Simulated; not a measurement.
System: La-vacancy pair (La on one host Zr site, one Zr site vacant) in rock-salt ZrN (neutral cell). The step: the La atom itself jumps into the vacancy (La-vacancy distance between ideal sites 3.25 Å throughout); the atom moves 2.99 Å along (0.00, 0.46, 0.46) of the unit cell; the moving atom starts with neighbours 2 N at 2.39, 2 N at 2.43, 2 N at 2.49 Å and ends with 2 N at 2.39, 2 N at 2.43, 2 N at 2.49 Å. DFT values are from the program (plane-wave PAW, 420 eV unless said) in a cell of 64 host sites, spin-restricted, static, with no finite-size correction. Forms of the defect that were not tried may lie lower. For the PBE band: the saddle point's order was not checked, and it lies on a symmetry element of the cell, where a band can be held. Its geometry isn't converged with the k-point mesh: on the 3×3×3 mesh, force components of over 0.4 eV/Å remain at the saddle, so the DFT barriers are rough and their small differences aren't settled.

```
Level                                                                           Forward barrier (eV)  Cost of the band or of the saddle's single point
------------------------------------------------------------------------------  --------------------  ------------------------------------------------
CHGNet universal potential (has no charge state), its own band                                  1.70                                                 -
PBE, a 2×2×2 k-point mesh shifted by half a step, band relaxed                                  2.84                           roughly 60 core-minutes
PBE, a 3×3×3 k-point mesh shifted by half a step, same geometries                               2.98                       very roughly 6 core-minutes
r2SCAN at 500 eV, a 2×2×2 k-point mesh shifted by half a step, same geometries                  2.82                       very roughly 4 core-minutes
```

The program is an electronic-structure code.
